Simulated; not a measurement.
## InAs: uniaxial strain ε_zz = +3.00 %

The reference is InAs in the zinc blende structure (space group F-43m, No. 216; a = 6.1096 Å). Axes: x, y, z lie along the cube axes.

One thing is altered: uniaxial strain ε_zz = +3.00 %, all other strain components held at zero, atoms relaxed at fixed cell.

Method: r2SCAN/PAW, spin-orbit coupling left out. k-mesh 9×9×9 (Γ-centred); smearing 0.05 eV (Fermi–Dirac).

The volume per atom increases by 0.855 Å³, from 28.51 Å³ to 29.36 Å³ and the space group becomes I-4m2 (No. 119) (base: F-43m (No. 216)). The shortest interatomic distance rises by 0.0267 Å (2.646 Å → 2.672 Å) and the energy increases by 6.4 meV/atom. The band gap changes from 0.08 eV to zero and the stress (xx, yy, zz, yz, xz, xy; compression positive) amounts to (-1.2, -1.2, -2.4, 0.0, 0.0, 0.0) GPa (rough).

Cost of the whole job for the changed cell (relaxation, final SCF and bands): very roughly 20 core-seconds.

A case with no gap was solved on a k-mesh chosen for an insulator, which is coarse for it. Without a gap, meshes like the base's 9×9×9 leave anisotropic stresses uncertain by several tenths of a GPa, and small strain energies with them. No phonon test of stability was made. The final runs are not spin-polarised. A zero or small gap of InAs can be the functional's error rather than a property of the material.
